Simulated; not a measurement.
**A computed series for BeS: response to strain**

Base system: BeS in the zinc blende structure (space group F-43m, No. 216).

```xyz
2
Lattice="0.0000 2.4380 2.4380 2.4380 0.0000 2.4380 2.4380 2.4380 0.0000" Properties=species:S:1:pos:R:3 pbc="T T T"
S      3.6570     3.6570     3.6570
Be     0.0000     0.0000     0.0000
```

Cartesian axes are those of the cell as printed.

Strains are applied to the cell and any free atomic positions relax; under stress the whole cell relaxes.

Level of theory: PBE (plane waves to 420 eV, PAW, without spin-orbit coupling).

Notes on the quantities. energy relative to the base: free energy F.

| variant | shortest interatomic distance | energy relative to the base | band gap | space group |
|---|---|---|---|---|
| base | 2.111 Å | 0 meV/atom | 3.15 eV | F-43m (No. 216) |
| isotropic strain −0.66 % | 2.097 Å | +1.7 meV/atom | 3.10 eV | F-43m (No. 216) |
| uniaxial strain ε_yy = +3.66 % | 2.137 Å | +9.3 meV/atom | 3.07 eV | I-4m2 (No. 119) |
| uniaxial stress, 8 GPa tension along x | [?] | +22 meV/atom | 2.89 eV | I-4m2 (No. 119) |
| tensor shear ε_xy = −0.57 % | [?] | +0.5 meV/atom | 3.10 eV | Imm2 (No. 44) |
| tensor shear ε_yz = +2.17 % | 2.094 Å | [?] | [?] | Imm2 (No. 44) |

**Question.** What belongs in the blanks?

**Answer.** 
- uniaxial stress, 8 GPa tension along x, shortest interatomic distance: 2.135 Å
- tensor shear ε_xy = −0.57 %, shortest interatomic distance: 2.107 Å
- tensor shear ε_yz = +2.17 %, energy relative to the base: +7.0 meV/atom
- tensor shear ε_yz = +2.17 %, band gap: 2.92 eV

Stability under load was not tested beyond the relaxation.

The program is an electronic-structure code.
